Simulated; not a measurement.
# Sr3Ru2O7: pressure series

Take Sr3Ru2O7 (space group I4/mmm, No. 139; a = 3.844 Å, c = 20.663 Å) as the base.

Cell and atoms are relaxed at each pressure within I4/mmm. This idealised structure keeps the RuO6 octahedra unrotated, whereas in the real, orthorhombic crystal they are rotated about the c axis. Here the in-plane Ru–O bonds therefore have to shorten along with a.

Level of theory: PBEsol, PAW, 420 eV (without spin-orbit coupling).

Notes on the quantities. enthalpy: H = E + PV relative to the base's energy.

```tsv
variant	density	enthalpy	shortest interatomic distance
base	6.28 g/cm³	–	1.922 Å
pressure 0.3 GPa	6.29 g/cm³	+0.02 eV/atom	1.921 Å
pressure 0.7 GPa	6.30 g/cm³	+0.06 eV/atom	1.920 Å
pressure 1.5 GPa	6.33 g/cm³	+0.12 eV/atom	1.917 Å
pressure 3 GPa	…	+0.24 eV/atom	…
pressure 5 GPa	6.46 g/cm³	+0.39 eV/atom	1.906 Å
```

Q: Complete the table.

A: 
- pressure 3 GPa, density: 6.39 g/cm³
- pressure 3 GPa, shortest interatomic distance: 1.912 Å

Load acts through the strain it causes; cell and atoms are relaxed under it. Whether these cells are dynamically stable was not tested. No other phases were tried under pressure. No Hubbard U is applied, and correlation can decide whether such a compound is a metal. The final runs are not spin-polarised.
